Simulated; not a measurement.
# Mn₃Pt (space group P6_3/mmc, No. 194; non-magnetic; a cell from a computed database, its experimental status unchecked)

Mn3Pt is taken in the hexagonal space group P6₃/mmc (No. 194), Pearson symbol hP8. Conventional cell: a = b = 5.1530 Å, c = 3.9997 Å, α = β = 90.00°, γ = 120.00°. Mn on 6h is coordinated by 6 Mn at 2.343–2.414 Å and 2 Mn at 2.810 Å and 4 Pt at 2.575–2.580 Å (anticuboctahedral). Pt on 2d has 12 Mn at 2.575–2.580 Å (anticuboctahedral). (Neighbours: up to the widest gap in distance over summed covalent radii, below 1.35, at either atom.)

Method: PBEsol, PAW, cutoff 420 eV, without spin-orbit coupling. Γ-centred 11×11×12 mesh, Fermi–Dirac width 0.05 eV.

| Quantity | Result |
|---|---|
| Volume per atom | 11.50 Å³ |
| Density | 12.99 g/cm³ |
| Band gap | zero |
| Total energy | -5997.750 eV/atom (σ→0; compares only within this code and set-up) |

Whether these cells are dynamically stable was not tested. Starting moments died away, wholly or in part, for the base; another magnetic solution may exist. All final runs are without spin polarisation.
